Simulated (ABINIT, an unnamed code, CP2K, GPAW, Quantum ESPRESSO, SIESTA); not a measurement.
**Nb (Im-3m, 1 atom in the cell) computed with different codes at matched settings**

Self-consistent single point.

```xyz
1
Lattice="-1.6837 1.6837 1.6837 1.6837 -1.6837 1.6837 1.6837 1.6837 -1.6837" Properties=species:S:1:pos:R:3 pbc="T T T"
Nb     0.0000     0.0000     0.0000
```

All programs got the same cell, k-point mesh and kind of occupations (in the unnamed code's words: kpoints.mp_grid.grid = 11 11 11; scf.occupations.method = fermi_dirac; scf.occupations.width = 0.0073 Ry); potentials, basis and cutoffs are each program's usual ones.

```tsv
code	model	pressure (GPa)	k-points	cutoff
SIESTA	GGA PBE, numerical atomic orbitals DZP, PseudoDojo PBE standard norm-conserving potentials (rewritten from UPF to PSML)	-7.80	666	grid 350 Ry
Quantum ESPRESSO	PBE, PseudoDojo standard norm-conserving (PBE) pseudopotentials	-7.35	56	85 Ry
GPAW	PBE, GPAW PAW datasets PBE (gpaw-data 1.0.1)	-8.13	56	550 eV
unnamed code	PBE, default PAW files	-7.49	56	30.9 Ry
ABINIT	PBE, norm-conserving pseudopotentials (PseudoDojo nc-sr-05 PBE standard)	-7.38	56	82 Ry
CP2K	PBE, GPW, DZVP-MOLOPT-PBE-GTH basis, GTH-PBE potentials (POTENTIAL_UZH)	-6.08	666	grid 500 Ry
```

The spread over the programs that give each value: pressure within 2.05 GPa.

The starting cell comes from a database of computed structures (which also holds hypothetical and non-ambient phases and stackings), without a prior relaxation at this level. Its lattice was rescaled by a random factor within 2.5 % of one. On the unnamed code's run: Spin polarisation is off. In the base run, with a pressure of about -7 GPa the cell is away from its equilibrium volume at this level.

Question: Why do the programs differ, and what cannot be compared?

Answer: Differences of this kind can come from the potentials, where these differ, and from what each basis and cutoff leave unconverged. The zero of total energies and Fermi levels follows the potentials and each program's conventions, so they are not compared here. SIESTA and CP2K use small atom-centred bases, whose incompleteness enters pressures, forces and empty levels differently from a plane-wave cutoff. The unnamed code's pressure is given at a fixed set of plane waves, as the other plane-wave codes print theirs. The unnamed code's smearing width was typed in Ry to four decimals, so it matches the others to a few per cent. The programs reduce the same mesh by symmetry to different extents, which changes the work and not the result. In the pressure, CP2K (by 1.35) lies more than 1 GPa from the median of the plane-wave programs.

Left out of this page: Elk and FLEUR (not drawn, or without a comparable value).

The unnamed code is a quantum-chemistry and plane-wave program.

Keys are those of the unnamed code.
